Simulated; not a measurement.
```
CELL_PARAMETERS angstrom
      3.41619     0.00000     0.00000
      0.00000     4.83124     0.00000
      0.00000     0.00000    10.31450
ATOMIC_POSITIONS crystal
  Ca 0.00000 0.00000 0.00473
  O  0.00000 0.50000 0.98497
  Ca 0.50000 0.50000 0.17200
  O  0.50000 0.00000 0.17763
  Ca 0.00000 0.00000 0.33708
  O  0.00000 0.50000 0.33708
  Ca 0.50000 0.50000 0.50217
  O  0.50000 0.00000 0.49654
  Ca 0.00000 0.00000 0.66944
  O  0.00000 0.50000 0.68920
  Hf 0.50000 0.50000 0.83708
  C  0.50000 0.00000 0.83708
```

Level of theory: PBE (plane waves to 420 eV, PAW). Scalar-relativistic, without spin–orbit coupling. Its k-point mesh 11×8×4, Fermi–Dirac width 0.05 eV.

**Question.** This cell holds two materials in layers. Name them.

**Answer.** A (110) superlattice of 5 layers of CaO and 1 of HfC (both in the rock salt type), in-plane lattice that of CaO; the cell holds Ca5O5Hf1C1.
```
Property                                    Result
--------                                    ------
Band gap on the k-point mesh                none (bands overlap by 0.33 eV)
Tension along a (a and b held, c relaxed)   0.6 GPa
Tension along b (a and b held, c relaxed)   6.0 GPa
```
